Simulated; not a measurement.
# Sb: Ir on a Sb site, symmetric start

Base system: a 12-atom supercell of Sb in the A7 type structure (space group R-3m, No. 166; a = 4.322 Å, c = 11.039 Å (hexagonal axes)) at its relaxed geometry.

One thing is altered: one Sb atom is replaced by Ir, atoms relaxed at fixed cell.

Method: Kohn–Sham DFT with the PBE-D3(BJ) functional, run with PAW and 420 eV plane waves, without spin-orbit coupling, earlier PAW set. k-mesh 5×6×5 (Γ-centred); smearing 0.05 eV (Fermi–Dirac).

| quantity | base | changed | shift |
|---|---|---|---|
| pressure | 0.0 GPa | -4.3 GPa | -4.3 GPa |
| energy gained by relaxation | – | 1.70 eV | – |
| largest displacement of a host atom from its site in the perfect cell | – | 0.41 Å | – |
| shift of the substituted atom off its lattice site | – | 0.23 Å | – |

In so small a cell the defect repeats every few ångströms: this is an ordered compound, not a dilute defect. The defect started on the symmetric site and kept its symmetry, so it may sit on a saddle. The final runs are not spin-polarised. The defect cell is not spin-polarised.
